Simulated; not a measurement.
Consider the following.

```yaml
crystal:
  lattice:
    - [0.01154, 2.19145, 2.16914]
    - [2.19145, 0.01154, 2.16914]
    - [2.20300, 2.20300, 0.00000]
  atoms:
    - { symbol: Si, position: [0.00052, 0.00052, 0.99948] }
    - { symbol: C, position: [0.24948, 0.24948, 0.25052] }
```

Computed with PBE with spin-orbit coupling, rigid bands (plane waves, PAW). Condition of this run: uniaxial stress along [110] of -5 GPa (compression positive) (the target of the relaxation). Cell: cell and atoms relaxed with PBEsol, then loaded as said.

### Question
What conductivity effective mass do dilute holes have at 300 K?

### Answer
0.69 (x), 0.69 (y), 0.71 (z) mₑ, from the diagonal of σ along the cubic axes. These are not the principal values: the stress gives σ a large negative xy term, so holes are clearly heavier along [110] than along [1-10].

### Question
Predict the electron conductivity mass (n e² τ/σ) at 300 K, by direction if it differs.

### Answer
0.24 (x), 0.24 (y), 0.62 (z) mₑ.

### Question
And the band gap?

### Answer
1.25 eV at this level; semilocal functionals usually fall short of the measured gap.

Rigid bands, one relaxation time for all states, no polarons. Geometry: cell and atoms relaxed with PBEsol.
